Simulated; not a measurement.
Subject: the formation energy of Cu_Al in Al (fcc, Fm-3m). Reaction: 11 Al (fcc) + Cu (fcc) → cell A.

Cell A: a supercell of 12 sites of Al (fcc, Fm-3m) with Cu on an Al site (6 Al at 2.63 Å and 6 Cu at 2.86 Å); atoms over 4.5 Å from these centres sit 0.14 Å off their sites on average, so the host itself has distorted; spin state with PBE: run without spin, k-point mesh 18×18×2.
```yaml
crystal:
  lattice:
    - [2.85750, 0.00000, 0.00000]
    - [1.42875, 2.47466, 0.00000]
    - [0.00000, 0.00000, 27.99764]
  atoms:
    - { symbol: Al, position: [0.33333, 0.33333, 0.00000] }
    - { symbol: Al, position: [0.66667, 0.66667, 0.08565] }
    - { symbol: Al, position: [0.00000, 0.00000, 0.17111] }
    - { symbol: Al, position: [0.33333, 0.33333, 0.25683] }
    - { symbol: Al, position: [0.66667, 0.66667, 0.34223] }
    - { symbol: Al, position: [0.00000, 0.00000, 0.42704] }
    - { symbol: Cu, position: [0.33333, 0.33333, 0.50000] }
    - { symbol: Al, position: [0.66667, 0.66667, 0.57296] }
    - { symbol: Al, position: [0.00000, 0.00000, 0.65777] }
    - { symbol: Al, position: [0.33333, 0.33333, 0.74317] }
    - { symbol: Al, position: [0.66667, 0.66667, 0.82889] }
    - { symbol: Al, position: [0.00000, 0.00000, 0.91435] }
```

Reference: Al (fcc, Fm-3m), 12 atoms in the cell, the relaxed perfect crystal repeated, atoms not moved again, k-point mesh 18×18×2 on the run's own vectors.

Reference: Cu (fcc, Fm-3m), 1 atom in the cell; spin state with PBE: run without spin, k-point mesh 28×28×28 on the run's own vectors. Conventional cell: a = b = c = 3.630 Å, α = β = γ = 90.00°.

Plane-wave PAW calculations with the program, its default PAW set, cutoff 420 eV. The structures are at rest with PBE, within the held lattices. Neutral cells; Fermi-Dirac smearing of at most 0.10 eV in the solids, energies taken to zero width. A dispersion term (D3(BJ), or D4 for r2SCAN) was computed beside these levels and is taken off wherever the name lacks it. Space groups of crystals are read within 0.01 Å. No zero-point or thermal terms. The structures are the rest points that the relaxations reached, not proven lowest. No correction for cell size. The cell is small for its defects, so this is an ordered compound on the host's lattice rather than an isolated defect. The host distorts throughout a defect's cell, so the value holds the energy of that distortion too. Cell A has symmetry P-3m1 within 0.02 Å and got no random move, so less symmetric positions, which may lie lower, weren't tried.

Task: What value does PBE give?

Result: -0.18 eV, for 11 Al (fcc) + Cu (fcc) → cell A.
